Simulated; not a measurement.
Surface energy of the (111) surface of fcc Ag in its 1x1 cell, outermost plane spacing 2.40 Å in the ideal cut, worked from total energies, which count from the potentials' own zero.

Method: PBE (plane waves to 420 eV, PAW).

Set-up: 5 atoms, 9.6 Å thick at the start (thin: gaps and levels are the slab's own); mesh 15x15x1; 0.1 eV smearing; dipole correction on; all atoms relaxed; symmetry of the start imposed; no spin, no spin-orbit, no U.

```json
[
 {"quantity": "slab, Ag5", "value": "-37952.0864 eV"},
 {"quantity": "bulk cell, Ag, on the slab's in-plane mesh", "value": "-7590.5517 eV"},
 {"quantity": "area of one face", "value": "7.452 Å²"}
]
```

Task: What surface energy follows, as the mean over the slab's two faces?

Result: the slab holds N = 5 bulk cells, so E(slab) − N·E(bulk) = 0.672 eV. Divided by 2A = 14.90 Å² this is 45.1 meV/Å², and with 1 eV/Å² = 16.02 J/m², γ = 0.72 J/m².
